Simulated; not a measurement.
Output of an unnamed-code run (abridged):

```
WARN the atoms were moved onto the symmetric positions of the space group found under crystal.symmetry.tolerance 1.0e-5 (fractional …
WARN dft: RAYON_NUM_THREADS=1 ignored (pool sized by the plan → 1); use --threads N
Pseudopotentials: kind: paw
Pseudopotential: Cu, paw, valence charge 19
Pseudopotential: Sn, paw, valence charge 14
Crystal: 8 atoms, lattice volume = 190.113 Å³
Basis set: ecut = 420 eV, 3689 PW (Γ), exchange–correlation on 90×90×72 points (8 copies of the dense FFT grid, shifted against one another)
Bands: 74, of which v1, the nominal top of the filled ones, is band 61 counted from 1 (60 counted from 0)
Symmetry: 24 space group operations
Space group: P63/mmc (ITA 194), of the structure as read, at distance tolerance 5.8e-5 Å
k-points: 9 of 36
PAW frozen core: Cu, regenerated for the run's functional, and the local potential with it
PAW frozen core: Sn, regenerated for the run's functional, and the local potential with it
Initial density: superposition of atomic densities (chi_scale 0.1, normalization cell, long waves kept (reshape's long-wave potential 0.00 eV rms))
Initial wavefunctions: pseudopotential atomic-orbital guess
Eigensolver: davidson
Functional: x = pbesol(κ = 0.804, μ = 0.12345679012345678), c = pbesol(β = 0.046)
SCF iter   1: F=—  HF=-48876.036585 eV  |F-HF|=—  |Δ(HF+E_count)|=         —  Δρ=1.04e-1  dr2=1.57e1  ethr=3.10e-3  ⟨swp⟩=6.3  Hψ=2649  notcnv=0  defer=7
all-band conjugate gradients solve this SCF's bands
preconditioner: auto → Kerker (q_TF=auto, 2.534 Å⁻¹)
SCF iter   2: F=—  HF=-48874.992580 eV  |F-HF|=—  |Δ(HF+E_count)|=    1.04e0  Δρ=4.34e-2  dr2=3.35e0  ethr=3.10e-3  ⟨swp⟩=2.0  Hψ=954  notcnv=0  defer=37
preconditioner: auto → Resta (q_TF=auto, 2.534 Å⁻¹)
SCF iter   3: F=—  HF=-48874.663459 eV  |F-HF|=—  |Δ(HF+E_count)|=   3.29e-1  Δρ=2.12e-2  dr2=7.83e-1  ethr=2.74e-3  ⟨swp⟩=1.1  Hψ=625  notcnv=0  defer=38
SCF iter   4: F=—  HF=-48874.573090 eV  |F-HF|=—  |Δ(HF+E_count)|=   9.04e-2  Δρ=5.88e-3  dr2=7.66e-2  ethr=6.42e-4  ⟨swp⟩=1.8  Hψ=802  notcnv=0  defer=42
SCF iter   5: F=—  HF=-48874.565260 eV  |F-HF|=—  |Δ(HF+E_count)|=   7.83e-3  Δρ=7.78e-4  dr2=7.29e-4  ethr=6.28e-5  ⟨swp⟩=2.0  Hψ=748  notcnv=0  defer=42
SCF iter   6: F=—  HF=-48874.565162 eV  |F-HF|=—  |Δ(HF+E_count)|=   9.81e-5  Δρ=3.31e-4  dr2=1.62e-4  ethr=5.98e-7  ⟨swp⟩=2.0  Hψ=832  notcnv=0  defer=42
SCF iter   7: F=—  HF=-48874.565137 eV  |F-HF|=—  |Δ(HF+E_count)|=   2.55e-5  Δρ=3.66e-5  dr2=2.73e-6  ethr=1.33e-7  ⟨swp⟩=2.0  Hψ=751  notcnv=0  defer=42
SCF iter   8: F=—  HF=-48874.565130 eV  |F-HF|=—  |Δ(HF+E_count)|=   6.87e-6  Δρ=5.00e-6  dr2=6.23e-8  ethr=8.20e-11  ⟨swp⟩=10.6  Hψ=3310  notcnv=0
SCF iter   9: F=-48874.565130 eV  HF=-48874.565130 eV  |F-HF|=5.72e-9  |Δ(HF+E_count)|=   1.61e-8  Δρ=1.81e-6  dr2=5.73e-9  ethr=5.11e-11  ⟨swp⟩=3.0  Hψ=2163  notcnv=0
SCF 1 converged in 9 iterations: F = -48874.565130 eV  dr2 = 5.73e-9
SCF converged after 9 iterations
Free energy (F): -48874.565130 eV
Harris-Foulkes:  -48874.565130 eV  (|F-HF|=5.72e-9)
Internal energy: -48874.549041 eV  (E = F + TS)
E sigma→0 (E₀):  -48874.557085 eV
Entropy (-TS):   -0.016089 eV (-2.011 meV/atom)
Fermi energy:    11.356357 eV
--- Per-component energies (eV) ---
  E_band       = -1364.695835
  E_kinetic    = 1523.948506
  E_local      = -17180.566348  (includes V_loc(G=0)·N_el)
  E_nonlocal   = 2684.013809
  E_hartree    = 7850.605878
  E_xc         = -882.223237
  E_vxc        = -655.362641  (∫ρ·V_xc dr)
  E_paw        = -29341.465874  (= ΣΔE_a)
  E_vpaw       = -3437.951542  (= ΣTr[D̂ρ^β])
  E_aug_tail   = 0.003705  (compensation charges beyond the density's cutoff)
  E_ewald      = -13530.986923
  E_core_change = 2.121443  (= ΣΔE_core)
  E_smearing   = -0.016089  (= −TS)
  E_closure    = 0.000000  (closes the sum)
  Σ components = -48874.565130   (vs F -48874.565130, Δ=0.00e0)
--- Forces (eV/Å), atoms counted from 1 ---
  atom   1  Cu     0.00000000     0.00000000     0.00000000
  atom   2  Cu    -0.00000000    -0.00000000     0.00000000
  atom   3  Sn     0.23629382     0.13642430     0.00000000
  atom   4  Sn    -0.23629382    -0.13642430     0.00000000
  atom   5  Sn     0.00000000     0.27284860     0.00000000
  atom   6  Sn    -0.00000000    -0.27284860     0.00000000
  atom   7  Sn    -0.23629382     0.13642430     0.00000000
  atom   8  Sn     0.23629382    -0.13642430     0.00000000
  max |Σ_I F_I| component: 1.11e-16 eV/Å
--- Stress (GPa, compression-positive) ---
       -4.593560      -0.000000       0.000000
       -0.000000      -4.593560       0.000000
        0.000000       0.000000       2.689593
  P = ⅓ Tr σ = -2.1658 GPa (-21.658 kbar)
  The stress holds the Pulay correction. Without it, at fixed plane waves, as pw.x and ABINIT print it: P = -2.1930 GPa
--- Band table (eV; the first three rows and the last of 9) ---
  k-point 0: bands = ["-100.7561", "-100.7561", "-58.3078", "-58.3078", "-58.3078", "-58.3078", "-58.2869", "-58.2869", "-10.2873", "-10.2784", "-10.2784", "-10.2565", "-10.2405", "-10.2160", "-10.2160", "-10.2081", "-10.2054", "-10.2054", [...]
  k-point 1: bands = ["-100.7562", "-100.7561", "-58.3078", "-58.3078", "-58.3078", "-58.3078", "-58.2869", "-58.2869", "-10.2749", "-10.2690", "-10.2690", "-10.2541", "-10.2338", "-10.2338", "-10.2173", "-10.2051", "-10.1978", "-10.1978", [...]
  k-point 2: bands = ["-100.7562", "-100.7562", "-58.3078", "-58.3078", "-58.3078", "-58.3078", "-58.2869", "-58.2869", "-10.2510", "-10.2510", "-10.2510", "-10.2510", "-10.2464", "-10.2464", "-10.2195", "-10.2195", "-10.1921", "-10.1921", [...]
  k-point 8: bands = ["-100.7562", "-100.7562", "-58.3078", "-58.3078", "-58.3078", "-58.3078", "-58.2869", "-58.2869", "-10.2506", "-10.2506", "-10.2284", "-10.2284", "-10.1946", "-10.1946", "-10.1907", "-10.1907", "-10.1735", "-10.1735", [...]
```

The structure:

```xyz
8
Lattice="6.6229 0.0000 0.0000 -3.3114 5.7356 0.0000 0.0000 0.0000 5.0048" Properties=species:S:1:pos:R:3 pbc="T T T"
Cu     3.3114     1.9119     1.2512
Cu     0.0000     3.8237     3.7536
Sn     1.7121     0.9885     3.7536
Sn     1.5993     4.7471     1.2512
Sn     0.0000     1.9770     1.2512
Sn     3.3114     3.7586     3.7536
Sn     4.9107     0.9885     3.7536
Sn    -1.5993     4.7471     1.2512
```

**Question.** Write an input that gives this output.

**Answer.** Other spellings and defaults could give the same log, and not every line can be read from it. The input that was run (DFT, PBEsol, plane waves, PAW files made with PBE):

Unnamed-code input:
```yaml
crystal:
  lattice:
    - [6.62288000, 0.00000000, 0.00000000]
    - [-3.31144000, 5.73558200, 0.00000000]
    - [0.00000000, 0.00000000, 5.00481000]
  atoms:
    - { symbol: Cu, position_ang: [3.31144331, 1.91185875, 1.25120250] }
    - { symbol: Cu, position_ang: [-0.00000331, 3.82372325, 3.75360750] }
    - { symbol: Sn, position_ang: [1.71213038, 0.98849888, 3.75360750] }
    - { symbol: Sn, position_ang: [1.59930962, 4.74708312, 1.25120250] }
    - { symbol: Sn, position_ang: [-0.00000000, 1.97699776, 1.25120250] }
    - { symbol: Sn, position_ang: [3.31144000, 3.75858424, 3.75360750] }
    - { symbol: Sn, position_ang: [4.91074962, 0.98849888, 3.75360750] }
    - { symbol: Sn, position_ang: [-1.59930962, 4.74708312, 1.25120250] }
basis:
  ecutwfc: 420.0
kpoints:
  mp_grid: { grid: [3, 3, 4] }
hamiltonian:
  xc: pbesol
  pseudopotentials: { paw: { folder: ./paw }, kind: paw }
scf:
  occupations: { method: gaussian, width: 0.1 }
output:
  forces: true
  eigenvalues: true
  stress: true
```

The starting cell comes from a database of computed structures (which also holds hypothetical and non-ambient phases and stackings), without a prior relaxation at this level. Spin polarisation is off. The unnamed code's pressure includes its estimate of the finite-basis (Pulay) stress.

The unnamed code is a quantum-chemistry and plane-wave program.
